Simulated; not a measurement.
The parent structure is BeS in the zinc blende structure (space group F-43m, No. 216; a = 4.876 Å). Axes: x, y, z lie along the cube axes.

The values are results of PBE, without spin-orbit coupling, earlier PAW set, not measurements.

A first run, uniaxial strain ε_xx = −1.09 %, gives secant values C11 ≈ 160 GPa and C12 ≈ 63 GPa from its stress. A second run applies uniaxial stress, 3 GPa compression along x.

Problem. What does linear elasticity predict for Young's modulus in the second run, and what does the run give?

Solution. Linear elasticity: (C11 − C12)(C11 + 2 C12)/(C11 + C12) = 120 GPa. The run gives 120 GPa; any difference comes from nonlinear terms at these strains and numerical noise.

Stability under load was not tested beyond the relaxation.
